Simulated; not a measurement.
The reference is W in the bcc (W type) structure (space group Im-3m, No. 229; a = 3.184 Å; relaxed with 0.1 eV smearing). Axes: x, y, z lie along the cube axes.

Computed with PBE, PAW, 420 eV (spin-orbit coupling left out).

Now apply this change: uniaxial strain ε_yy = +2.84 %, all other strain components held at zero, atoms relaxed at fixed cell.

**Question.** Predict the stress tensor and what it implies for the stiffness.

**Answer.** Stress of the strained cell less that of the base (GPa, compression positive):
```
   -5.3     0.0     0.0
    0.0   -13.1     0.0
    0.0     0.0    -5.3
```

Then −Δσ_ii/ε with ε = 0.0284 gives secant stiffness values (nonlinear terms included at this strain): C22 ≈ 462 GPa, C12 ≈ 185 GPa and C23 ≈ 185 GPa.

As a check, the harmonic strain energy −½ V₀ Δσ:ε is 19 meV/atom; the computed energy rise is 19 meV/atom.

Whether these cells are dynamically stable was not tested. The final runs are not spin-polarised.
